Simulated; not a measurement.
Start from Ag in the fcc (Cu type) structure (space group Fm-3m, No. 225; a = 4.1483 Å; relaxed with 0.1 eV smearing). Axes: x, y, z lie along the cube axes.

Calculations: PBE (PAW; 420 eV plane waves; scalar-relativistic without spin-orbit coupling).

A first run, uniaxial strain ε_zz = −1.80 %, gives secant values C11 ≈ 120 GPa and C12 ≈ 88 GPa from its stress. A second run applies biaxial strain −0.84 %, plane normal [001], relaxed out of plane.

Task: What does linear elasticity predict for −ε⊥/ε∥ in the second run, and what does the run give?

Result: Linear elasticity: 2 C12/C11 = 1.47. The run gives 1.48; any difference comes from nonlinear terms at these strains and numerical noise.

No phonon test of stability was made.
